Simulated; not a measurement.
Consider this model of amorphous Ga$_{12}$N$_{12}$Te$_{36}$.

```xyz
60
Lattice="11.4029 0.0667 -0.1618 0.0667 11.8602 -0.2927 -0.1618 -0.2927 11.8766" Properties=species:S:1:pos:R:3 pbc="T T T"
Ga    10.1021     1.9384     3.3684
Ga     3.5077     5.1127     3.5322
Ga     5.9384     6.7783     4.4334
Ga     0.9648     3.2909     1.4058
Ga     3.9692     8.4293     1.4119
Ga     3.6314    10.8631     6.9205
Ga     0.7272     7.5076     7.4686
Ga     6.8373     3.2141     4.6021
Ga     6.1253     9.4773     6.4736
Ga     5.7949     1.0159     6.4475
Ga     3.6348     7.9956     5.6329
Ga     5.1982    10.2677     3.9154
N      2.5912     6.9928     7.1829
N     10.0072     2.9153     5.0888
N      4.1225     6.1344     5.1012
N      7.3671     1.8294     5.8305
N      5.5695     8.5870     4.8389
N     10.7808     0.0141     9.2077
N      5.2365    11.1533     5.7584
N     10.3096     0.3853    10.1386
N      9.7605     0.3408     4.4438
N      4.3269     9.0463     7.2707
N      0.1842     1.8758     2.3930
N      3.6903     9.7904     2.7601
Te     4.2032     2.7219     4.6003
Te     8.6186     9.7422     7.2593
Te    10.5942     5.4891     7.8123
Te     1.0102     5.5678     2.8607
Te     3.3607     0.1074     1.7589
Te     7.6599     8.1510     0.9957
Te     2.7748     5.1332    10.6144
Te     0.5870     0.0293     1.5978
Te     1.3467     9.1650     9.5630
Te     8.0700     5.5052     5.1784
Te     5.3124     6.1066     1.9118
Te     7.3410     1.9364     9.7871
Te     5.6531     5.1845    10.5842
Te     9.8862     9.3556    -0.0553
Te     0.4513     3.8195     5.7554
Te     9.2621     1.3600     6.1518
Te     4.7612     2.2954     8.5793
Te     7.7234     2.5905     2.1604
Te     8.9535     4.8697    11.2170
Te     3.4342     2.7185     0.6223
Te     5.2734     9.1372    11.3413
Te     3.8062     7.7695     8.7963
Te    10.7114     8.2754     5.2157
Te     1.5891     7.4542     0.4472
Te     7.1273    11.0518     9.4481
Te     1.9555     9.1907     3.8854
Te     3.2680     0.0838     9.6057
Te     8.9564     5.4284     2.3166
Te     6.3129     5.9723     7.9792
Te     8.9358     7.3494     9.5128
Te    -0.0129     3.5669    10.8318
Te     6.7377    11.5975     2.1019
Te     1.5781    11.6295     5.5366
Te     1.6072     2.0384     7.8010
Te     9.0405    10.4667     3.4729
Te     3.2585     5.0208     6.6578
```

Level of theory: PBE-D3(BJ), scalar-relativistic without spin-orbit coupling, PAW (unnamed code default set, large-core Te) (plane waves to 420 eV).

It comes from a melt-quench run on a machine-learned potential (CHGNet), relaxed afterwards by DFT. N atoms were pushed apart under 1.9 Å during the dynamics, to hinder bonds among them. The hot cell started wider than the set density and was brought back towards it in steps. It is the lowest in DFT energy of 3 quenches. It is a model cell: composition and starting density were chosen by hand, and all elements were melted together. The geometry includes D3(BJ) dispersion. Its density started from a set value of 5.63 and ended at 5.79 g/cm³. The quench (nominally 120 K/ps over its main leg) was far faster than any real one, so the model tends to hold more defects than a real film. Values belong to this one cell and scatter from quench to quench. Volume and shape were free in the relaxation. On a 2×2×2 Γ-centred mesh force components of up to 0.15 eV/Å stay, since the relaxation ran on one k-point at (1/4, 1/4, 1/4).

Bonds are counted up to Ga-Ga 2.68 Å, Ga-N 2.36 Å, Ga-Te 2.86 Å, N-N 1.70 Å, N-Te 2.36 Å, Te-Te 3.23 Å. Two Ga or Te atoms that share two N atoms don't count as bonded, nor two that share one unless they lie closer than Ga-Ga 2.61 Å, Ga-Te 2.78 Å, Te-Te 2.95 Å.

Give the coordination numbers, mean bond lengths and angles.


```json
{
 "Mean coordination of Ga by N": "2.00 (5 with 1, 3 with 2, 3 with 3, 1 with 4); 24 bonds to Te besides",
 "Mean coordination of N": "3.08 (2 with 1, 5 with 3, 5 with 4)",
 "Mean coordination of Te by N": "0.31 (29 with 0, 4 with 1, 2 with 2, 1 with 3); 88 bonds to Ga and Te besides, each Te-Te bond counted from both ends",
 "Mean Te-Te bond": "2.982 Å (spread 0.136 Å, 32 counted)",
 "Mean Ga-N bond": "1.977 Å (spread 0.075 Å, 24 counted)",
 "Mean Ga-Te bond": "2.670 Å (spread 0.047 Å, 24 counted)",
 "Mean N-Te bond": "2.081 Å (spread 0.061 Å, 11 counted)",
 "Bond angle at Ga": "mean 108.9°, spread 14.4°",
 "Bond angle at N": "mean 110.9°, spread 14.6°",
 "Bond angle at Te": "mean 99.6°, spread 26.2°"
}
```

The cell holds free molecules (1 N2).
